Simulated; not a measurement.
System: tetragonal perovskite PbTiO₃. Method: RPBE (plane waves, PAW).

Numerical settings: plane-wave cutoff 520 eV, 10×10×8 k mesh (along the axes of the cell as run), Fermi–Dirac smearing 0.01 eV, no spin polarisation, scalar-relativistic PAW data made under PBE.

Cell (measured lattice):

```
CELL_PARAMETERS angstrom
      3.90400     0.00000     0.00000
      0.00000     3.90400     0.00000
      0.00000     0.00000     4.15200
ATOMIC_POSITIONS crystal
  Ti 0.50000 0.50000 0.53652
  Pb 0.00000 0.00000 0.99549
  O  0.50000 0.50000 0.11059
  O  0.00000 0.50000 0.61570
  O  0.50000 0.00000 0.61570
```

Estimate the band gap, smallest direct gap on the k points sampled and Γ–Γ gap that the calculation returns.


- band gap = 1.77 eV
- smallest direct gap on the k points sampled = 2.19 eV
- Γ–Γ gap = 3.19 eV

Note: cell and atoms aren't relaxed at this level (largest force component 0.25 eV/Å, pressure 9.0 GPa).

Spin–orbit coupling is not included; with these elements it can move the gap by several tenths of an eV or more.

Static lattice: no zero-point or thermal effects.

The result took about 50 core-seconds (a rough figure).
